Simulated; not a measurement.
# By hand: energy change on adding H to slab B from H2 (gas)

We look at the energy change on adding H to slab B from H2 (gas). Reaction: cell B + 1/2 H2 (gas) → cell A. A negative value means that the right-hand side lies lower.

A: a slab of TaN (rock salt, Fm-3m) cut along (100), 11 atoms, square cell of 3.12 Å (9.8 Å²), symmetry P4mm within 0.02 Å, 11.0 Å thick under 15 Å of vacuum, in-plane vectors held at the crystal's; planes from bottom to top: TaN × 4 | Ta | N | H, its two faces unlike (dipole correction applied); added, foreign or displaced atoms, above the top plane: NH bound through N to 4 Ta at 2.39 Å; partly filled levels (a metallic host or states in the gap) with PBE; against B it holds H more, on a cell with two atoms a plane. Spin state of A with PBE: no moments.

B: a slab of TaN (rock salt, Fm-3m) cut along (100), 10 atoms, square cell of 3.12 Å (9.8 Å²), symmetry P4/mmm within 0.02 Å, 9.2 Å thick under 16 Å of vacuum, in-plane vectors held at the crystal's; planes from bottom to top: TaN × 5; all atoms within 0.5 Å of the crystal's sites, in a cell too small to show a reconstruction; partly filled levels (a metallic host or states in the gap) with PBE; spin state with PBE: run without spin.

Method: PAW, neutral cells at 0 K with nuclei at rest, on structures from PBE. The program runs with its PAW set soft_1. Other levels take these structures. The lattices are those relaxed with PBE, so at other levels the solids can be strained. A dispersion term (D3(BJ), or D4 for r2SCAN) was computed beside these levels and is taken off wherever the name lacks it. Spin-orbit coupling is left out. Cell A has symmetry P4mm within 0.02 Å and got no random move, so less symmetric positions, which may lie lower, weren't tried.

Total energies of the cells in eV, at zero smearing width. They compare only within one column; the weights balance every element.

| cell | atoms | weight | r2SCAN |
|---|---|---|---|
| A: TaN(100) slab with NH | 11 | +1 | -51673.51458 |
| B: TaN(100) slab | 10 | −1 | -51658.00605 |
| H2 (gas) | 2 | −1/2 | -31.88931 |

r2SCAN: (-51673.51458) − (-51658.00605) − 1/2 × (-31.88931) = 0.436 eV.

What follows from the r2SCAN value: Per mole of the reaction as written, 0.436 eV × 96.485 = 42.1 kJ.
